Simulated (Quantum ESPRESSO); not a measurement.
# Relaxation of cell and atoms of Te₂Ru (Pnnm, 6 atoms in the cell) at several settings

```
CELL_PARAMETERS angstrom
      5.33088     0.00000     0.00000
      0.00000     6.43748     0.00000
      0.00000     0.00000     4.04136
ATOMIC_POSITIONS crystal
  Te 0.21981 0.36691 0.00000
  Te 0.78019 0.63309 0.00000
  Te 0.71981 0.13309 0.50000
  Te 0.28019 0.86691 0.50000
  Ru 0.00000 0.00000 0.00000
  Ru 0.50000 0.50000 0.50000
```

Base: Quantum ESPRESSO with PBEsol, GBRV 1.5 ultrasoft (PBESOL) pseudopotentials. Its settings: ecutwfc = 40 Ry; ecutrho = 320 Ry; occupations = smearing; smearing = gaussian; degauss = 0.0036749 Ry; potentials = {Te: te_pbesol_v1.uspp.F.UPF, Ru: ru_pbesol_v1.2.uspp.F.UPF}; K_POINTS = automatic 4 3 5 0 0 0; conv_thr = 1e-10 Ry. Starting volume 23.11 Å³ per atom.

Each line gives the change from the base single point and the result:

- calculation: scf → vc-relax; tprnfor: true → default; tstress: true → default; press: default → 50 kbar: pressure 4.98 GPa; largest force (vector length) 0.015 eV/Å; final cell a = 5.206 Å, b = 6.343 Å, c = 3.985 Å, α = β = γ = 90.00°; final volume per atom 21.93 Å³; relaxation steps 6; free energy against the base single point 9.9 meV/atom.
- calculation: scf → vc-relax; tprnfor: true → default; tstress: true → default; ecutwfc: 40 Ry → 56 Ry; ecutrho: 320 Ry → 448 Ry: pressure 0.00 GPa; largest force (vector length) 0.004 eV/Å; final cell a = 5.282 Å, b = 6.409 Å, c = 4.033 Å, α = 90.00°, β = 90.00°, γ = 90.00°; final volume per atom 22.75 Å³; relaxation steps 6; free energy against the base single point -3.9 meV/atom.

The starting cell comes from a database of computed structures (which also holds hypothetical and non-ambient phases and stackings), without a prior relaxation at this level.

Left out of this page: 1 run of the series held back from this collection.
